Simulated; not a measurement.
Defect migration in rhombohedral GeTe: interstitial Ge, charge state +2. The step: a concerted move, in which Ge travels most; the atom moves 2.62 Å along (-0.05, -0.11, 0.24) of the unit cell; the moving atom starts with neighbours Ge at 2.70; 2 Te at 2.75, Te at 2.76 Å and ends with Ge at 2.67, Ge at 2.88, Ge at 2.98, Ge at 3.13; Te at 2.82, 2 Te at 2.85, Te at 3.22 Å. DFT values are from the program (plane-wave PAW, 420 eV unless said) in a cell of 54 host sites, spin-restricted, static, with no finite-size correction. The charge state is imposed; whether it is stable for some Fermi level was not computed. Sites that were not tried may lie lower. The start lies 0.38 eV above the lowest site run (PBE). For the PBE band: the saddle point's order was not checked.

```tsv
Level	Forward barrier (eV)	Cost of the band or of the saddle's single point
PBE, one k-point at (0.125, 0.250, 0.250), band relaxed	0.35	about 50 core-minutes (a rough figure)
PBE, a 2×2×2 k-point mesh shifted by half a step along c, same geometries	0.26	very roughly 5 core-minutes
r2SCAN at 500 eV, one k-point at (0.125, 0.250, 0.250), same geometries	___	around 2.9 core-minutes (rough)
```

Problem. Some entries are withheld; supply them.

Solution. 
- r2SCAN at 500 eV, one k-point at (0.125, 0.250, 0.250), same geometries, Forward barrier (eV): 0.48

The program is an electronic-structure code.
